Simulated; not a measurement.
A (0001) superlattice of 6 layers of MgO and 6 of ZnO (both in the wurtzite type), in-plane lattice that of GaN strained by -3 %; the cell holds Mg6O12Zn6 (MgO held in this type, which need not be the stable form). The layers are 16.2 Å (MgO) and 16.6 Å (ZnO) thick, and the averaged potential energy of an electron has a slope of +3.1 MV/cm × e in MgO.

Calculation: PBE (plane waves to 420 eV, PAW). No spin–orbit coupling. Its k-point mesh 9×9×1, Fermi–Dirac width 0.01 eV.

### Question
What slope does periodicity ask of ZnO, and what drop builds up across MgO?

### Answer
The potential must return over a period, so the slope in ZnO is −(+3.1) × 16.2 / 16.6 = -3.0 MV/cm × e if the steps at the two interfaces cancel; the supercell shows -2.9. The drop across MgO is 0.49 eV.
